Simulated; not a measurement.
## C on the 1x1 (111) surface of rock-salt TiN (cut with top plane N), one in a 1x1 cell, started at the site 'hollow Ti'

Host crystal: rock-salt TiN, a metal or without a clear band gap (PBE).

Calculation: PBE (plane waves to 420 eV, PAW).

Set-up: 8 atoms, 6.9 Å thick at the start under the adsorbate (thin: gaps and levels are the slab's own); mesh 10x10x1; 0.1 eV smearing; dipole correction on; 3 atoms held, the rest relaxed; symmetry of the start imposed; no spin, no spin-orbit, no U, no dispersion correction. At the end it is bonded to 2 N + 3 Ti. In PBE this state lies 2.41 eV over the lowest of the starts that converged ('bridge N (span 1.7 Å)', where the adsorbate paired with a surface N atom).

```yaml
energy of the end state, in which the adsorbate paired with a surface N atom, against an atom of graphite: 101.1 kcal/mol
work_function_of_the_top_face: 5.26 eV
change_of_the_step_from_the_bottom_to_the_top_vacuum_level_against_the_clean_slab: -1.69 eV
energy_released_by_relaxation: 1.95 eV
height of the binding atom over the mean of the host atoms within 0.3 Å of the top one: -0.264 Å
largest_move_of_a_host_atom: 1.00 Å
caution: the host itself rearranges in this cell, so the energy holds part of a reconstruction
note: in the relaxation the adsorbate left its starting site by 0.6 Å
cost: around 6 core-minutes (rough)
```

A negative adsorption energy means that the adsorbate is more stable on the surface than in its reference.
